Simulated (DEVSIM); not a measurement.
Device: TaN/ZrO2/p-Ge capacitor, at 400 K.

Layer 1 from the left is ZrO2, thickness (nm) 13.0. Layer 2 from the left is Ge, thickness (nm) 520, Na (cm⁻³) 1.3e18.

Metal gate on the left, work function 4.4 eV. Fixed charge at the semiconductor interface 0 cm⁻² (in units of +e); interface traps 1e12 cm⁻² eV⁻¹, uniform in energy, neutral level at 0.3 of the gap above the valence band.

This is a model device: material constants are rounded textbook-type values typed into the input, and sizes, dopings and lifetimes were drawn at random. Values at 300 K; Nc and Nv go as T^1.5, mobilities as T to minus their exponent, the gap by Varshni's rule with the affinity fixed.

ZrO2: gap (eV) 5.7, affinity (eV) 2.6, permittivity 25. Ge: gap (eV) 0.664, affinity (eV) 4, permittivity 16, Nc (cm⁻³) 1.04e19, Nv (cm⁻³) 6e18, Varshni α (eV/K) 0.000477, Varshni β (K) 235.

Model (solved in DEVSIM): 1D Poisson equation in equilibrium, Boltzmann statistics, complete ionisation; no quantum confinement or tunnelling. Metal contacts follow the ideal Schottky-Mott rule: no Fermi-level pinning, no interface dipoles.

What does the simulation give for the flat-band voltage, the minimum of the low-frequency capacitance?

flat-band voltage -0.17 V; minimum of the low-frequency capacitance 0.571 μF/cm².
